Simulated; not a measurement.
Given:

```yaml
crystal:
  lattice:
    - [0.00000, 2.69296, 2.58889]
    - [2.58889, 0.00000, 2.58889]
    - [2.58889, 2.69296, 0.00000]
  atoms:
    - { symbol: Se, position: [0.75000, 0.75000, 0.75000] }
    - { symbol: Be, position: [0.00000, 0.00000, 0.00000] }
```

No spin polarisation.

Calculations: Kohn–Sham DFT with the PBE functional, run with PAW and 420 eV plane waves, no spin-orbit coupling. k-mesh 11×11×11 (Γ-centred); smearing 0.05 eV (Fermi–Dirac).

Q: Predict the smallest direct gap and gap character.

A: 
- Smallest direct gap = 3.86 eV
- Gap character = indirect, Γ → X

The cells carry an imposed strain or load. Whether these cells are dynamically stable was not tested. The cell was made from BeSe in the zinc blende structure (space group F-43m, No. 216) by this change: uniaxial strain ε_yy = +4.02 %.
